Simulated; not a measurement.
Phonon-limited resistivity of Ni$_{3}$Sn (P6_3/mmc) against temperature in μΩ·cm, PBEsol, DFPT electron-phonon coupling, linearised Boltzmann equation, harmonic crystal at a fixed cell. x, y and z are the axes of this cell:
```yaml
crystal:
  lattice:
    - [5.23060, 0.00000, 0.00000]
    - [-2.61530, 4.52983, 0.00000]
    - [0.00000, 0.00000, 4.19186]
  atoms:
    - { symbol: Ni, position: [0.84050, 0.68100, 0.25000] }
    - { symbol: Ni, position: [0.15950, 0.31900, 0.75000] }
    - { symbol: Ni, position: [0.15950, 0.84050, 0.75000] }
    - { symbol: Ni, position: [0.84050, 0.15950, 0.25000] }
    - { symbol: Ni, position: [0.31900, 0.15950, 0.25000] }
    - { symbol: Ni, position: [0.68100, 0.84050, 0.75000] }
    - { symbol: Sn, position: [0.33333, 0.66667, 0.25000] }
    - { symbol: Sn, position: [0.66667, 0.33333, 0.75000] }
```

```tsv
T	ρ (x, y)	ρ (z)
50 K	0.60	0.25
77 K	2.0	0.83
100 K	3.5	___
150 K	7.0	___
200 K	10.3	4.1
250 K	13.4	5.3
273 K	14.9	5.8
300 K	16.5	6.5
350 K	19.6	7.6
400 K	23	8.7
```

Task: What belongs in the gaps?

Result: 
- 100 K, ρ (z): 1.43
- 150 K, ρ (z): 2.8

A metal at this level (no band gap). Only scattering by harmonic phonons is included (no impurities, grain boundaries, electron-electron scattering or thermal expansion). Spin-orbit coupling is left out. The run warned that the eigensolver left some states short of its tolerance. Halving the electron mesh (20x20x20) moves the resistivity by up to 6 %. Smearing 0.20 eV; phonons on a 3x3x3 q mesh, which this run doesn't test and which matters most at low temperature.

Treated as nonmagnetic (a ferromagnetic start lost its moment, other orders weren't tried): Ni3Sn (P6_3/mmc).
